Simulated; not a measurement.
Start of a relaxation of alpha cristobalite (0 0 1) on diamond (0 0 1) (film strained to the substrate, started from cuts of the bulks and a machine-learned relaxation; slabs C64 and Si7O16, which can lie off the formulas), prepared with a machine-learned potential:

```xyz
87
Lattice="5.0509 0.0000 0.1243 0.0000 5.0509 0.0454 0.0921 1.9478 28.9358" Properties=species:S:1:pos:R:3 pbc="T T T"
C      0.1782     5.2419     1.5264
C      2.6806     5.2446     1.5823
C      0.1757     2.8849     1.4856
C      2.6804     2.8857     1.5462
C      1.4474     4.7756     0.8634
C      3.9827     4.8900     0.7918
C      1.4456     3.3692     0.8434
C      3.9773     3.2807     0.7540
C      3.9083     1.5211     3.3170
C      1.3831     1.5224     3.2513
C      3.9053     4.0418     3.4746
C      1.3808     4.0421     3.4029
C      0.1388     1.5322     2.2894
C      2.6765     1.5326     2.3498
C      0.1194     4.0500     2.5251
C      2.6856     4.0512     2.5858
C      0.0728     5.3064     5.1150
C      2.5969     5.3063     5.1771
C      0.0727     2.7457     5.0909
C      2.5971     2.7458     5.1531
C      1.3579     5.3206     4.2487
C      3.8831     5.3190     4.3147
C      1.3579     2.7513     4.2270
C      3.8829     2.7511     4.2921
C      3.8140     1.4859     6.9630
C      1.2886     1.4859     6.9013
C      3.8142     4.0065     6.9716
C      1.2887     4.0064     6.9100
C      0.0486     1.4935     5.9823
C      2.5737     1.4934     6.0445
C      0.0490     4.0154     5.9839
C      2.5740     4.0155     6.0461
C     -0.0201     5.2541     8.6685
C      2.5053     5.2542     8.7309
C     -0.0203     2.7313     8.6667
C      2.5051     2.7313     8.7292
C      1.2654     5.2613     7.8119
C      3.7908     5.2614     7.8739
C      1.2653     2.7402     7.8036
C      3.7906     2.7402     7.8654
C      3.7209     1.4289    10.5263
C      1.1944     1.4289    10.4649
C      3.7211     3.9964    10.5453
C      1.1950     3.9965    10.4831
C     -0.0443     1.4414     9.5369
C      2.4808     1.4415     9.5996
C     -0.0443     4.0012     9.5586
C      2.4811     4.0012     9.6213
C     -0.1197     5.2085    12.3574
C      2.4071     5.2078    12.4161
C     -0.1159     2.7041    12.1300
C      2.4129     2.7044    12.1893
C      1.1680     5.2241    11.4594
C      3.6949     5.2247    11.5208
C      1.1707     2.7086    11.3066
C      3.6977     2.7080    11.3681
C      3.6299     1.8964    13.9199
C      1.1069     1.9063    13.8561
C      3.6129     3.4232    14.0712
C      1.0942     3.4437    13.9927
C     -0.1389     1.4892    13.1518
C      2.3855     1.4883    13.2099
C     -0.1479     3.8476    13.1508
C      2.3837     3.8474    13.2035
Si     4.3008     1.0152    20.0257
Si     2.2294     4.0165    16.3275
Si     1.8429     1.4517    18.1629
Si     4.5858     3.5197    21.8589
O      4.5998     2.0046    21.2755
O      5.3802     1.1853    18.8118
O      1.9738     2.9144    17.4773
O      2.8332     1.3720    19.4373
O      3.5841     3.8393    15.4296
O      4.2851     4.5382    20.6256
O      1.0031     4.0192    15.2561
O      2.2830     5.4408    17.0706
Si     3.9837     6.1338    27.3324
Si     2.0009     3.9421    23.6049
Si     1.5134     1.3981    25.3744
O      4.1402     2.3010    28.3770
O      5.0727     1.1241    26.0925
O      1.6167     2.9178    24.8148
O      2.5336     6.2042    26.6474
O      3.5140     3.6727    23.0783
O      4.1086     4.8327    28.3325
O      1.0107     3.8074    22.3350
O      1.8577     5.4462    24.1992
```

Calculation: PBE (plane waves to 420 eV, PAW). Spin–orbit coupling is left out; the runs are not spin-polarised. Its k-point mesh 5×5×1, Fermi–Dirac width 0.05 eV.

Held fixed: cell quantities a, b, gamma; free forces relaxed under 0.04 eV/Å.

What does it relax into, and how much energy is released?

The energy falls by 0.340 eV, and the end has space group P1.

```xyz
87
Lattice="5.0497 -0.0005 0.1656 -0.0009 5.0506 0.0760 0.3316 2.1237 28.8198" Properties=species:S:1:pos:R:3 pbc="T T T"
C      0.2385     5.3144     1.5212
C      2.7885     5.3126     1.6080
C      0.2399     2.9584     1.4871
C      2.7901     2.9579     1.5713
C      1.5353     4.8367     0.8985
C      4.0653     4.9629     0.8185
C      1.5363     3.4555     0.8789
C      4.0688     3.3327     0.7932
C      3.9819     1.5838     3.3387
C      1.4570     1.5842     3.2520
C      3.9767     4.1070     3.5226
C      1.4526     4.1079     3.4073
C      0.2263     1.5984     2.2748
C      2.7497     1.5978     2.3582
C      0.1882     4.1211     2.5307
C      2.7722     4.1200     2.6163
C      0.1345     5.3625     5.1237
C      2.6563     5.3622     5.2063
C      0.1350     2.8005     5.0837
C      2.6567     2.8003     5.1662
C      1.4250     5.3749     4.2666
C      3.9496     5.3777     4.3616
C      1.4252     2.8151     4.2271
C      3.9501     2.8112     4.3220
C      3.8620     1.5300     6.9796
C      1.3373     1.5302     6.8989
C      3.8619     4.0529     7.0064
C      1.3373     4.0531     6.9246
C      0.1063     1.5440     5.9678
C      2.6267     1.5437     6.0503
C      0.1052     4.0666     5.9871
C      2.6282     4.0663     6.0697
C      0.0159     5.2891     8.6837
C      2.5409     5.2888     8.7674
C      0.0158     2.7658     8.6622
C      2.5408     2.7656     8.7458
C      1.3078     5.3022     7.8368
C      3.8325     5.3021     7.9185
C      1.3079     2.7792     7.8093
C      3.8326     2.7789     7.8911
C      3.7463     1.4571    10.5457
C      1.2188     1.4572    10.4626
C      3.7460     4.0184    10.5818
C      1.2185     4.0186    10.4987
C     -0.0130     1.4724     9.5276
C      2.5122     1.4722     9.6117
C     -0.0134     4.0293     9.5655
C      2.5118     4.0288     9.6496
C     -0.1047     5.2219    12.3644
C      2.4201     5.2232    12.4392
C     -0.0982     2.7309    12.1312
C      2.4272     2.7286    12.2033
C      1.1874     5.2455    11.4709
C      3.7142     5.2455    11.5540
C      1.1915     2.7223    11.3182
C      3.7184     2.7222    11.4012
C      3.6332     1.8914    13.9264
C      1.1104     1.8915    13.8496
C      3.6259     3.4689    14.0827
C      1.1077     3.4717    13.9993
C     -0.1314     1.4694    13.1533
C      2.3933     1.4778    13.2164
C     -0.1309     3.8718    13.1527
C      2.3938     3.8692    13.2191
Si     4.4541     1.1434    19.9521
Si     2.2914     4.1644    16.3255
Si     1.9908     1.6204    18.1016
Si     4.8641     3.6395    21.7778
O      4.6855     2.1197    21.2326
O      5.4938     1.4572    18.7439
O      2.2361     3.1434    17.5896
O      2.9423     1.3279    19.3877
O      3.6103     3.9615    15.3961
O      4.6328     4.6585    20.5345
O      1.0373     3.9790    15.3061
O      2.3051     5.6602    16.9479
Si     4.2829     6.3073    27.2186
Si     2.2811     4.0818    23.4735
Si     1.8157     1.5275    25.2043
O      4.4377     2.4843    28.2352
O      5.3632     1.2973    25.9424
O      1.9655     3.0672    24.7067
O      2.8425     6.2680    26.4889
O      3.8275     3.9124    23.0026
O      4.4514     5.0497    28.2729
O      1.3247     3.8044    22.1913
O      2.0600     5.6019    24.0062
```
